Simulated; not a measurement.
## Step by step: energy of one form of C over another

Subject: the energy of one form of C over another. The value is E(A) − E(B), in meV per atom.

A: C (R-3m), 6 atoms in the cell; this is a structure built by hand that this text hasn't matched to a measured one.
```yaml
crystal:
  lattice:
    - [-1.25793, 2.17880, 0.00000]
    - [-2.51586, 0.00000, 0.00000]
    - [-1.25793, 0.72627, 6.24256]
  atoms:
    - { symbol: C, position: [0.26434, 0.26434, 0.20699] }
    - { symbol: C, position: [0.18064, 0.18064, 0.45808] }
    - { symbol: C, position: [0.81936, 0.81936, 0.54192] }
    - { symbol: C, position: [0.73566, 0.73566, 0.79301] }
    - { symbol: C, position: [0.04122, 0.04122, 0.87634] }
    - { symbol: C, position: [0.95878, 0.95878, 0.12366] }
```

B: C (sp3 polytype, P6₃/mmc), 12 atoms in the cell; this is a structure built by hand that this text hasn't matched to a measured one.
```xyz
12
Lattice="2.5205 0.0000 0.0000 -1.2602 2.1828 0.0000 0.0000 0.0000 12.4290" Properties=species:S:1:pos:R:3 pbc="T T T"
C      0.0000     0.0000     8.5369
C      0.0000     0.0000    10.1065
C      0.0000     1.4552    10.6256
C      0.0000     1.4552    12.1709
C      1.2602     0.7276     0.2581
C      1.2602     0.7276     1.8033
C      0.0000     0.0000     2.3224
C      0.0000     0.0000     3.8920
C      1.2602     0.7276     4.4112
C      1.2602     0.7276     5.9564
C      0.0000     1.4552     6.4726
C      0.0000     1.4552     8.0178
```

Method: PAW, neutral cells at 0 K with nuclei at rest, on structures from PBE. The program runs with its default PAW set. Other levels take these structures. The lattices are those relaxed with PBE, so at other levels the solids can be strained, which adds to the spread. A D4 dispersion term was computed beside r2SCAN and is taken off here; LDA was run without one.

Total energies of the cells in eV, at zero smearing width. They compare only within one column; the weights balance every element.

```csv
cell,atoms,weight,r2SCAN,LDA
A: C (R-3m),6,+2,-1509.23197,-1457.81530
B: C (sp3 polytype),12,−1,-3018.57916,-2915.73498
```

r2SCAN: 2 × (-1509.23197) − (-3018.57916) = 0.115 eV; dividing by 12 atoms gives 10 meV/atom.

LDA: 2 × (-1457.81530) − (-2915.73498) = 0.104 eV; dividing by 12 atoms gives 9 meV/atom.

What follows from the r2SCAN value: Against the thermal energy at 300 K, k_BT = 25.9 meV, the difference of 9.6 meV per atom is 0.37 k_BT. To turn the order at 1000 K, where k_BT = 86.2 meV, the higher one would need 0.11 k_B per atom more entropy.
